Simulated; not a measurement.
## A computed series for GeO2: pressure series

Consider GeO$_{2}$ (space group P3_121, No. 152).

```xyz
9
Lattice="5.0935 0.0000 0.0000 -2.5467 4.4111 0.0000 0.0000 0.0000 5.7677" Properties=species:S:1:pos:R:3 pbc="T T T"
Ge     2.3209     0.0000     4.8065
Ge    -1.1604     2.0099     0.9613
Ge     1.3863     2.4012     2.8839
O      1.2648     1.3152     4.2789
O      3.3221     0.4378     0.4337
O      3.0533     2.6581     2.3563
O     -1.2819     3.0959     5.3341
O      0.5066     1.7530     1.4889
O      0.7753     3.9733     3.4115
```

Cell and atoms are relaxed at each pressure.

Method: PBE (plane waves to 420 eV, PAW, without spin-orbit coupling).

Notes on the quantities. enthalpy: H = E + PV relative to the base's energy.

```json
[
 {"variant": "base", "width of the top valence band": "0.24 eV", "enthalpy": "–", "lattice parameter a": "5.093 Å", "band gap": "3.22 eV"},
 {"variant": "pressure −1 GPa", "width of the top valence band": "0.25 eV", "enthalpy": "-0.09 eV/atom", "lattice parameter a": "5.150 Å", "band gap": "3.16 eV"},
 {"variant": "pressure 18 GPa", "width of the top valence band": "0.36 eV", "enthalpy": "+1.37 eV/atom", "lattice parameter a": "4.511 Å", "band gap": "3.32 eV"},
 {"variant": "pressure 30 GPa", "width of the top valence band": "0.42 eV", "enthalpy": "+2.13 eV/atom", "lattice parameter a": "4.358 Å", "band gap": "3.22 eV"},
 {"variant": "pressure 45 GPa", "width of the top valence band": "?", "enthalpy": "+3.00 eV/atom", "lattice parameter a": "?", "band gap": "?"},
 {"variant": "pressure 60 GPa", "width of the top valence band": "0.76 eV", "enthalpy": "+3.81 eV/atom", "lattice parameter a": "4.188 Å", "band gap": "2.83 eV"}
]
```

Complete the table.


- pressure 45 GPa, width of the top valence band: 0.59 eV
- pressure 45 GPa, lattice parameter a: 4.251 Å
- pressure 45 GPa, band gap: 3.04 eV

Load acts through the strain it causes; cell and atoms are relaxed under it. Stability against distortions was not tested. No other phases were tried under pressure.

The program is a quantum-chemistry and plane-wave code.
